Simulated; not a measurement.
A 49-atom cell of Al interstitial in CuAl2 (I4/mcm), charge 0, off equilibrium (a step of a relaxation). Computed with PBE, PAW (plane waves to 420 eV). 4×4×4 shifted k-points, no spin polarisation. The relaxation began from host sites. No random moves were made, so the site's symmetry is held. Other starts of this defect can end lower.

```
49
Lattice="6.057 6.057 0.000 -6.057 6.057 0.000 0.000 0.000 9.753" Properties=species:S:1:pos:R:3 pbc="T T T"
Al    -0.962     2.061     2.450
Al    -4.310     5.064    -0.116
Al     1.018     2.011     0.002
Al    -0.696     3.725    -0.114
Al    -2.044     5.073     2.794
Al    -3.983     7.012     2.443
Al     0.967     3.990     2.450
Al    -2.035     7.339    -0.116
Al     2.074     5.106     0.001
Al    -0.957     8.135     2.450
Al     3.987     5.099     2.442
Al     2.071     7.014     2.443
Al     0.961     8.125     0.000
Al    -0.968    10.054     0.001
Al     3.980     7.012     0.001
Al     0.951    10.043     2.450
Cu    -0.020     0.004     1.227
Cu    -0.001     0.001     3.659
Cu    -3.027     3.031     1.225
Cu    -3.035     3.010     3.673
Cu     3.024     3.048     1.227
Cu     3.027     3.029     3.659
Cu    -0.002     6.056     1.225
Cu     0.019     6.064     3.673
Al    -0.965     2.063     7.302
Al    -3.996     5.093     4.883
Al     0.959     2.070     4.876
Al    -0.947     3.975     4.904
Al    -2.071     5.100     7.296
Al    -3.991     7.020     7.297
Al     0.966     3.994     7.302
Al    -2.064     7.025     4.883
Al     2.072     5.099     4.880
Al    -0.955     8.136     7.293
Al     3.985     5.101     7.307
Al     2.070     7.016     7.312
Al     0.962     8.124     4.880
Al    -0.963    10.049     4.872
Al     3.987     7.014     4.880
Al     0.950    10.040     7.293
Cu    -0.003     0.001     6.087
Cu    -0.036     0.012     8.514
Cu    -3.029     3.027     6.102
Cu    -3.026     3.036     8.538
Cu     3.028     3.032     6.087
Cu     3.017     3.064     8.514
Cu     0.001     6.058     6.102
Cu    -0.007     6.055     8.538
Al    -2.197     5.226     0.557
```

Problem. Which atoms (counted from 1) feel the largest forces, and how much energy is released by the end of this relaxation?

Solution. 
| atom | Fx | Fy | Fz | size (eV/Å) |
|---|---|---|---|---|
| Al5 | 0.01 | -0.01 | 2.36 | 2.36 |
| Al4 | 1.46 | -1.46 | -0.89 | 2.25 |
| Al8 | 0.48 | 2.00 | -0.64 | 2.15 |
| Al2 | -2.00 | -0.48 | -0.64 | 2.15 |
| Al3 | 0.69 | -0.69 | 0.09 | 0.98 |
Relaxation lowers the energy by 1.72 eV.
